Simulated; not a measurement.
## InAs: strain along the normal

InAs (zinc blende, F-43m, 29.594 Å³/atom at rest) under an equal strain ε in the (001) plane with the normal axis free, as in a coherent film. PBE in a plane-wave DFT program (PAW, default set), 420 eV, 9×9×9 Γ-centred mesh, Fermi-Dirac smearing 0.05 eV; ions are relaxed within the symmetry of each cell.

Here s stands for strain and y for normal strain.

| strain (%) | normal strain (%) |
|---|---|
| -1.50 | 1.59 |
| -1.00 | 1.07 |
| -0.50 | 0.54 |
| 0.00 | 0.00 |
| 0.50 | -0.54 |
| 1.00 | -1.06 |
| 1.50 | -1.60 |
| 3.00 | ? |

### Question
Using a straight line, estimate the missing y at s = 3.00 from the other rows, showing the fit.

### Answer
Means: s 0, y 0.000. About the means, the sum of products is -7.4550 and the sum of squares of s is 7.0000; the slope is their ratio. Least squares gives y = 0.000 - 1.0650·s. Residuals (row less fit): -0.007, 0.005, 0.008, 0.000, -0.008, 0.005, -0.003; standard error 0.007 (degrees of freedom: 5). The slope, -1.06 ± 0.00, is the elastic response of the normal axis, −2C12/C11 for this plane. At the withheld row, y = 0.000 - 1.0650 × 3.0 = -3.195%. The calculation gives -3.23%, 0.035% below the prediction (0.7 % of the range of y in the table). The row lies outside the fitted rows, so this is an extrapolation. From the scatter of the fitted rows alone, a prediction at this place has a standard error of 0.010%, so the miss is 3.5 times that.

One order more, fitted to all 13 runs of the series, follows each within 0.01, so the miss is the next term of a smooth law. This level leaves no gap over 0.05 eV at strain -1.50, -1.00, -0.50, 0.00, 0.50, where the mesh may be coarse. Rows are the converged runs of the series near zero and its far end; series whose fitted rows scatter by over a few per cent of the range, as at a crossing or softening among them, aren't shown in this form. Most that stay on the fit to the last digits aren't either.
